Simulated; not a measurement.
Consider a 48-atom cell of (Hf,Zr)O2 started in the polar orthorhombic (Pca2_1) structure, site fractions Hf 0.562, Zr 0.438, short-range order -0.08 in the first shell of the mixed sites (0 is random, a negative value favours unlike neighbours), space group P1 at the end. Its start:

```xyz
48
Lattice="5.3020 -0.0002 0.0004 -0.0004 10.1595 0.0010 0.0008 0.0010 10.2203" Properties=species:S:1:pos:R:3 pbc="T T T"
Hf     2.8134     3.7304     1.3242
Zr     2.8133     3.7417     6.4476
Hf     2.8262     8.7989     1.3309
Zr     2.8153     8.7961     6.4313
Zr     5.1397     3.7298     3.8690
Hf     5.1320     3.7396     9.0133
Hf     5.1324     8.8048     3.8777
Hf     5.1296     8.7802     8.9967
Hf     2.4874     1.3524     3.8784
Zr     2.4883     1.3470     8.9904
Zr     2.4856     6.4441     3.8666
Hf     2.4744     6.4274     9.0074
Zr     0.1597     1.3407     1.3301
Zr     0.1628     1.3489     6.4304
Hf     0.1669     6.4419     1.3153
Hf     0.1726     6.4398     6.4524
O      4.5833     4.7514     0.5998
O      4.5968     4.7586     5.7046
O      4.5833     9.8000     0.5721
O      4.6035     9.8020     5.6770
O      3.3422     4.7321     3.1270
O      3.3746     4.7505     8.2865
O      3.3714     9.8236     3.1306
O      3.3820     9.8025     8.2549
O      0.7182     0.3446     3.1787
O      0.7155     0.3003     8.2589
O      0.6921     5.4461     3.1163
O      0.7239     5.4062     8.2512
O      1.9481     0.3251     0.6075
O      1.9657     0.3599     5.6947
O      1.9300     5.4209     0.5888
O      1.9283     5.4419     5.7041
O      1.4483     2.7229     2.6037
O      1.4164     2.7258     7.7283
O      1.4183     7.8286     2.5854
O      1.4260     7.7765     7.7203
O      1.2167     2.7380     0.0562
O      1.2323     2.7196     5.1487
O      1.2163     7.7932     0.0416
O      1.2014     7.8078     5.1561
O      3.8651     2.3843     0.0576
O      3.8638     2.3524     5.1556
O      3.8618     7.4345     0.0420
O      3.8953     7.4323     5.1468
O      4.0566     2.3544     2.6042
O      4.0971     2.3728     7.7349
O      4.0911     7.4543     2.5821
O      4.0908     7.4173     7.7177
```

The mixing enthalpy is taken against the end members in the polar orthorhombic (Pca2_1) type (which need not be the stable form of HfO2 and ZrO2), relaxed in the same cell and mesh.

All values below come from PBE (plane waves to 420 eV, PAW). Spin–orbit coupling is left out; PBE gaps are too small against experiment. Its k-point mesh 4×2×2, Fermi–Dirac width 0.01 eV.

```tsv
end member	weight	volume per atom (Å³)	PBE gap (eV)
HfO2	0.562	11.40	4.41
ZrO2	0.438	11.60	3.86
```

**Question.** Predict the alloy's volume, bond lengths, mixing enthalpy and gap.

**Answer.** 
| Property | Result |
|---|---|
| volume per atom | 11.49 Å³ |
| Hf–O bonds | 2.167 Å on average, from 2.042 to 2.291 (63) |
| O–Zr bonds | 2.177 Å on average, from 2.040 to 2.293 (49) |
| mixing enthalpy per site of the mixed sublattice | 1 meV |
| departure of the mean lattice parameter from Vegard's line | under 0.15 %, inside the noise of the relaxations |
| PBE gap over the mesh and listed points off it | 4.03 eV |
